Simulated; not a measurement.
BeS under a change: 4 layers

Consider BeS in the zinc blende structure (space group F-43m, No. 216; a = 4.876 Å). Axes: x, y, z lie along the cube axes.

Now apply this change: a free-standing slab of 4 layers (8 atoms, 2 a layer) is cut normal to [110], with 15 Å of vacuum and the in-plane cell held at bulk.

The values are results of DFT with PBE, PAW potentials and a 420 eV plane-wave cutoff, scalar-relativistic without spin-orbit coupling, not measurements. Γ-centred 10×7×1 mesh, Fermi–Dirac width 0.05 eV, for the changed cell.

The shortest interatomic distance drops by 0.085 Å (2.111 Å → 2.026 Å) and the band gap hardly moves (3.15 eV against 3.14 eV). The gap character comes out as indirect, Γ → X and the smallest direct gap falls by 1.88 eV to 3.73 eV. The valence-band top at Γ (three highest levels, from the VBM) goes from 0.00, 0.00, 0.00 eV to 0.00, -0.17, -0.49 eV and the excess energy per area of both faces (slab less bulk energy over the cell's area: twice a surface energy) is 1.23 J/m². The thickness between the outermost nuclei comes out as 5.37 Å and the change of the spacing d12 from its bulk value of 1.724 Å amounts to -10.8 %. The change of the spacing d23 from its bulk value of 1.724 Å is +4.2 %.

Slab and bulk use different k-meshes, which limits the precision of the excess energy. Whether these cells are dynamically stable was not tested. Labels are those of the standard path for the cell's own space group.
